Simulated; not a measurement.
The parent structure is ZrN in the rock salt structure (space group Fm-3m, No. 225; a = 4.5956 Å; relaxed with 0.1 eV smearing). Axes: x, y, z lie along the cube axes.

(Cell as relaxed with PBE.)

Levels (PAW, earlier PAW set): PBE (420 eV, no spin-orbit coupling); PBEsol (420 eV, no SOC).

Each level relaxes its own structure.

```tsv
base	PBE	PBEsol
volume per atom	12.13 Å³	11.80 Å³
lattice parameter a	8.684 bohr	8.604 bohr
band gap	zero	zero
```

Perturbation: biaxial strain −1.13 %, plane normal [110], relaxed out of plane (Cartesian); in-plane vectors clamped, the third vector and the atoms free.

| quantity | PBE | PBEsol |
|---|---|---|
| shortest interatomic distance | 4.293 bohr | 4.253 bohr |
| mean in-plane stress (compression positive) | +5.7 GPa | +6.2 GPa |

PBE's shortest interatomic distance lies 0.040 bohr above PBEsol's (0.9 %); PBE's in-plane stress lies 0.43 GPa below PBEsol's. Neither level is exact; PBEsol is the comparison here, not a measurement.

No phonon test of stability was made. All final runs are without spin polarisation. An odd electron count without spin: ZrN.
